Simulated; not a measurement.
Worked example: self-consistent single point of La₂AlGe (Amm2, 4 atoms in the cell) in the unnamed code.

Method: PBEsol with spin-orbit coupling, PAW files made with PBE (plane waves; the unnamed code).

```xyz
4
Lattice="4.1660 0.0000 0.0000 0.0000 2.2900 5.7577 0.0000 -2.2900 5.7577" Properties=species:S:1:pos:R:3 pbc="T T T"
La     0.0000     0.0000     7.3817
La     2.0830     0.0000     4.0989
Al     0.0000     0.0000    10.7550
Ge     2.0830     0.0000     0.7951
```

Reference input (self-consistent single point, DFT, PBEsol, plane waves, PAW files made with PBE): kpoints.mp_grid.grid = 6 5 5; hamiltonian.xc = pbesol; hamiltonian.pseudopotentials = {kind: paw} (an earlier, softer set of the program's PAW files); scf.occupations.method = fermi_dirac; scf.occupations.width = 0.05 eV. This run's input differs from it in these lines:

Unnamed-code input:
```diff
@@ -18,3 +18,6 @@
     paw: { folder: ./paw }
-    kind: paw
+    kind: paw_fr
+magnetization:
+  noncollinear: true
+  spin_orbit: true
 scf:
```

The program printed (abridged):

```
SCF iter   1: F=—  HF=-17115.170667 eV  |F-HF|=—  |Δ(HF+E_count)|=         —  Δρ=3.82e-2  dr2=3.55e0  dr2_m=0.00e0 (ungated)  ethr=3.10e-3  |M|=0.00e0 ∫|m|=0.00e0 μB  |m|>n=0.0e0 m-floor=0.0e0 τ_xc=0.0e0  β_m=0.30  ⟨swp⟩=5.8  Hψ=10924  notcnv=0
all-band conjugate gradients solve this SCF's bands
preconditioner: auto → Kerker (q_TF=auto, 2.296 Å⁻¹)
spin=Noncollinear: Kerker preconditioning applied to the charge; magnetization (m_x, m_y, m_z) channels mix plain (no charge-response kernel on spin).
   [... lines left out ...]
SCF iter   8: F=—  HF=-17114.093300 eV  |F-HF|=—  |Δ(HF+E_count)|=   7.44e-7  Δρ=8.12e-6  dr2=1.02e-7  dr2_m=0.00e0 (ungated)  ethr=6.36e-9  |M|=0.00e0 ∫|m|=0.00e0 μB  |m|>n=0.0e0 m-floor=0.0e0 τ_xc=0.0e0  β_m=0.96  ⟨swp⟩=2.1  Hψ=3038  notcnv=0  defer=9
SCF iter   9: F=-17114.093300 eV  HF=-17114.093300 eV  |F-HF|=4.22e-9  |Δ(HF+E_count)|=  7.09e-10  Δρ=2.97e-6  dr2=1.30e-8  dr2_m=0.00e0 (ungated)  ethr=2.56e-10  |M|=0.00e0 ∫|m|=0.00e0 μB  |m|>n=0.0e0 m-floor=0.0e0 τ_xc=0.0e0  ⟨swp⟩=13.4  Hψ=9825  notcnv=0
SCF 1 converged in 9 iterations: F = -17114.093300 eV  dr2 = 1.30e-8
Magnetization: |M| = 0.0000 μB,  M = (+0.0000, +0.0000, +0.0000) μB
Absolute magnetization: 0.0000 μB (∫|m|)
  site 0: m = (+0.0000, +0.0000, +0.0000) μB, |m| = 0.0000 μB  (R = 1.32 Å)
  site 1: m = (+0.0000, +0.0000, +0.0000) μB, |m| = 0.0000 μB  (R = 1.33 Å)
  site 2: m = (+0.0000, +0.0000, +0.0000) μB, |m| = 0.0000 μB  (R = 1.07 Å)
  site 3: m = (+0.0000, +0.0000, +0.0000) μB, |m| = 0.0000 μB  (R = 1.07 Å)
Free energy (F): -17114.093300 eV
Internal energy: -17114.061319 eV  (E = F + TS)
E sigma→0 (E₀):  -17114.077309 eV
Entropy (-TS):   -0.031981 eV (-7.995 meV/atom)
Fermi energy:    10.047675 eV
--- Forces (eV/Å), atoms counted from 1 ---
  atom   1  La     0.00000000     0.00000000     0.00346391
  atom   2  La    -0.00000000     0.00000000    -0.04282260
   [... lines left out ...]
  atom   4  Ge     0.00000000     0.00000000     0.17008248
--- Stress (GPa, compression-positive) ---
       -1.442601       0.000000      -0.000000
        0.000000      -1.675386       0.000000
       -0.000000       0.000000      -0.402297
  P = ⅓ Tr σ = -1.1734 GPa (-11.734 kbar)
  The stress holds the Pulay correction. Without it, at fixed plane waves, as pw.x and ABINIT print it: P = -1.2051 GPa
```

The run converged in 9 iterations. Against the reference run the pressure moves little (-1.14 to -1.17 GPa) and the largest force moves little (0.169 to 0.170 eV/Å).

The starting cell comes from a database of computed structures (which also holds hypothetical and non-ambient phases and stackings), without a prior relaxation at this level. Its lattice was rescaled by a random factor within 2.5 % of one. The unnamed code's pressure includes its estimate of the finite-basis (Pulay) stress.

Cost on one core of a shared machine: roughly 2 min.
